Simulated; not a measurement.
Consider PbF2 in the fluorite structure (space group Fm-3m, No. 225).

```yaml
crystal:
  lattice:
    - [0.00000, 3.00037, 3.00037]
    - [3.00037, 0.00000, 3.00037]
    - [3.00037, 3.00037, 0.00000]
  atoms:
    - { symbol: Pb, position: [0.00000, 0.00000, 0.00000] }
    - { symbol: F, position: [0.25000, 0.25000, 0.25000] }
    - { symbol: F, position: [0.75000, 0.75000, 0.75000] }
```

Cartesian axes are those of the cell as printed.

Computed with PBE, no spin-orbit coupling.

The change: an isotropic linear strain of +3.00 %, atoms relaxed at fixed cell.

Q: Predict the stress tensor and what it implies for the stiffness.

A: Stress of the strained cell less that of the base (GPa, compression positive):
```
  -4.78    0.00    0.00
   0.00   -4.78    0.00
   0.00    0.00   -4.78
```

Then B = −ΔP/(ΔV/V₀) with ΔV/V₀ = 0.0927 gives secant stiffness values (nonlinear terms included at this strain): B ≈ 52 GPa.

As a check, the harmonic strain energy −½ V₀ Δσ:ε is 24 meV/atom; the computed energy rise is 27 meV/atom.

No phonon test of stability was made.
